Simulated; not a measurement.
For SnS2 (model structure, started from the SiS2 type, Ibam, No. 72, 6 atoms in the cell), PBE (PAW) gives:

| Quantity | Value |
|---|---|
| equilibrium volume per atom | 38.15 Å³/atom |
| formation enthalpy | -0.313 eV/atom |

Problem. What does PBE-D3(BJ) (plane waves, PAW) give for the same quantities?

Solution. 
- equilibrium volume per atom: 28.43 Å³/atom (falls by 25 %)
- formation enthalpy: -0.276 eV/atom (moves by +0.037 eV/atom)

Changes are worked out from the printed values.

Unless a cell is named, each level is at its own relaxed cell (PBE 38.15, PBE-D3(BJ) 28.43 Å³/atom).

Levels without +SOC leave out spin–orbit coupling, which shifts energies and cells of such heavy elements.

The program's density-functional and Hartree–Fock values are scalar-relativistic unless marked +SOC, with PAW data made under PBE.

A model structure was made by putting elements into a prototype or built by hand; it is no filed structure, need not be a known phase, and can be a saddle point held by its symmetry.
